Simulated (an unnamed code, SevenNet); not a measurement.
**L1₀ (CuAu-type) CoPt, lattice parameter c**

Reference value: 3.707 Å (measured, temperature not stated, no zero-point or thermal correction; as tabulated in Karoui et al. (2013), arXiv:1204.5845).

| level (code) | value (Å) | difference (%) |
|---|---|---|
| SevenNet-l3i5 (SevenNet) | 3.728 | +0.57 |
| LDA (unnamed code) | 3.618 | -2.40 |
| PBE (unnamed code) | 3.728 | +0.57 |
| r²SCAN-D4 (unnamed code) | 3.715 | +0.22 |

The reference's temperature isn't stated, so close values are not ranked against it. Off by more than 1.75 % (a bound picked here): LDA (-2.40 %).

The reference has no zero-point or thermal correction, while the calculations are for a static lattice, so the differences are not the levels' errors alone. A static lattice is as a rule a little smaller than the measured one. Spin-polarised runs: LDA (parallel moments), PBE (parallel moments), r²SCAN-D4 (parallel moments). Density-functional levels without +SOC have no spin–orbit coupling. Cutoffs differ between the levels. The unnamed code's density-functional and Hartree–Fock values are scalar-relativistic unless marked +SOC, with PAW data made under PBE.

Machine-learned potentials (SevenNet-l3i5) are trained on DFT data, which may include these solids.

Differences are worked out from the printed values.

The unnamed code is a program for electronic structure.
